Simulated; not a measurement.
Amorphous cells of N, Si: the gap between the highest filled and lowest empty level at the zone centre, by PBE and by a single point of r2SCAN on the same geometry (PBE, scalar-relativistic without spin-orbit coupling (plane waves to 420 eV, PAW); r2SCAN at 500 eV). The networks come from melt-quench runs on the CHGNet potential at compositions and starting densities chosen by hand, with anions pushed apart in the CHGNet dynamics, and DFT then relaxed them. The cells are small and were quenched far faster than real films, so single cells scatter. Defect or tail levels can set these gaps. The rows are the first to finish with both values and no moments.

```csv
cell,PBE gap x (eV),r2SCAN gap y (eV)
"A (Si48N60, 2.80 g/cm3)",0.69,0.93
"B (Si30N40, 2.74 g/cm3)",0.71,0.92
"C (Si34N36, 2.95 g/cm3)",1.02,1.24
"D (Si48N60, 2.93 g/cm3)",1.81,2.05
"E (Si36N48, 2.91 g/cm3)",2.07,2.44
"F (Si36N48, 2.81 g/cm3)",2.45,2.89
"G (Si45N60, 2.99 g/cm3)",2.85,withheld
"H (Si30N40, 3.03 g/cm3)",2.99,3.46
```

**Question.** Fit a straight line through the 7 full rows and predict the withheld value for G (Si45N60, 2.99 g/cm3).

**Answer.** Means: x = 1.677, y = 1.990. Slope = Σ(Δx Δy) / Σ(Δx²) = 5.384 / 4.835 = 1.11; the r.m.s. residual is 0.040. Prediction: 1.990 + 1.11 × (2.85 − 1.677) = 3.30. The run gave 3.31, 0.01 above the line.
